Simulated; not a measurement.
# A computed series for BaTiO3: response to strain

Base system: BaTiO3 in the cubic perovskite structure (space group Pm-3m, No. 221).

```yaml
crystal:
  lattice:
    - [3.96988, 0.00000, 0.00000]
    - [0.00000, 3.96988, 0.00000]
    - [0.00000, 0.00000, 3.96988]
  atoms:
    - { symbol: Ba, position: [0.00000, 0.00000, 0.00000] }
    - { symbol: Ti, position: [0.50000, 0.50000, 0.50000] }
    - { symbol: O, position: [0.50000, 0.00000, 0.50000] }
    - { symbol: O, position: [0.00000, 0.50000, 0.50000] }
    - { symbol: O, position: [0.50000, 0.50000, 0.00000] }
```

Strains are applied to the cell and any free atomic positions relax.

The values are results of PBEsol (plane waves to 420 eV, PAW, scalar-relativistic without spin-orbit coupling), not measurements.

Notes on the quantities. energy relative to the base: free energy F.

```json
[
 {"case": "base", "smallest direct gap": "1.89 eV", "band gap": "1.82 eV", "pressure": "-0.1 kbar", "energy relative to the base": "0 meV/atom", "shortest interatomic distance": "1.985 Å"},
 {"case": "isotropic strain +0.60 %", "smallest direct gap": "___", "band gap": "___", "pressure": "___", "energy relative to the base": "___", "shortest interatomic distance": "1.997 Å"},
 {"case": "isotropic strain +1.20 %", "smallest direct gap": "1.86 eV", "band gap": "1.74 eV", "pressure": "-59.5 kbar", "energy relative to the base": "+8.7 meV/atom", "shortest interatomic distance": "2.009 Å"},
 {"case": "isotropic strain +1.80 %", "smallest direct gap": "1.84 eV", "band gap": "1.71 eV", "pressure": "-85.5 kbar", "energy relative to the base": "+19 meV/atom", "shortest interatomic distance": "2.021 Å"},
 {"case": "isotropic strain +2.40 %", "smallest direct gap": "1.82 eV", "band gap": "1.67 eV", "pressure": "-109.3 kbar", "energy relative to the base": "+34 meV/atom", "shortest interatomic distance": "2.033 Å"},
 {"case": "isotropic strain +3.00 %", "smallest direct gap": "1.80 eV", "band gap": "1.63 eV", "pressure": "-130.8 kbar", "energy relative to the base": "+51 meV/atom", "shortest interatomic distance": "2.044 Å"}
]
```

Complete the table.


- isotropic strain +0.60 %, smallest direct gap: 1.88 eV
- isotropic strain +0.60 %, band gap: 1.78 eV
- isotropic strain +0.60 %, pressure: -31.1 kbar
- isotropic strain +0.60 %, energy relative to the base: +2.2 meV/atom

No phonon test of stability was made. All final runs are without spin polarisation. Many cubic perovskites are stable only at high temperature; tilts and polar distortions were not tested. This is not the structure that BaTiO3 has at room temperature and ambient pressure.

The program is a first-principles code.
